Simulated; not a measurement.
The reference is GaP in the zinc blende structure (space group F-43m, No. 216; a = 5.506 Å). Axes: x, y, z lie along the cube axes.

Computed with PBE (PAW; 420 eV plane waves; no spin-orbit coupling), earlier PAW set.

Base values:

| Property | Result |
|---|---|
| Valence-band top at Γ | 0.00, 0.00, 0.00 eV |
| Smallest direct gap | 1.58 eV |

Now apply this change: a free-standing slab of 2 layers (4 atoms, 2 a layer) is cut normal to [110], with 15 Å of vacuum and the in-plane cell held at bulk.

Question: How does this affect the valence-band top at Γ, gap character, excess energy per area of both faces and smallest direct gap?

Answer: The valence-band top at Γ (three highest levels, from the VBM) becomes 0.00, -0.95, -1.64 eV (base: 0.00, 0.00, 0.00 eV); the gap character is indirect, Γ → k = (0.444, 0, 0) in the run's primitive reciprocal basis; the excess energy per area of both faces (slab less bulk energy over the cell's area: twice a surface energy) is 1.14 J/m²; the smallest direct gap goes up by 0.47 eV, from 1.58 eV to 2.05 eV.

Slab and bulk use different k-meshes, which limits the precision of the excess energy. Whether these cells are dynamically stable was not tested. The real GaP has an indirect gap at ambient pressure; PBE orders its close-lying valleys differently. k-point labels follow each cell's own Brillouin zone.
